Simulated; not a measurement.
Take Ti₃SiC₂ (space group P6_3/mmc, No. 194; a = 3.073 Å, c = 17.723 Å) as the base.

(Cell as relaxed with PBE.)

Levels (PAW): PBE (420 eV, scalar-relativistic without spin-orbit coupling); PBEsol (420 eV, no SOC).

Each level relaxes its own structure.

```
base                      PBE    PBEsol
-------------------  --------  --------
volume per atom      12.08 Å³  11.74 Å³
lattice parameter a   3.073 Å   3.042 Å
band gap                 zero      zero
```

One thing is altered: a hydrostatic pressure of 5 GPa.

| quantity | PBE | PBEsol |
|---|---|---|
| shortest interatomic distance | 2.079 Å | 2.062 Å |
| c/a ratio | 5.769 | 5.779 |
| band gap | zero | zero |

PBE's shortest interatomic distance lies 0.017 Å above PBEsol's (0.8 %); PBE's c/a ratio lies 0.010 below PBEsol's; the two agree on the band gap. Neither level is exact; PBEsol is the comparison here, not a measurement.

Load acts through the strain it causes; cell and atoms are relaxed under it. Stability against distortions was not tested. No other phases were tried under pressure. The final runs are not spin-polarised.
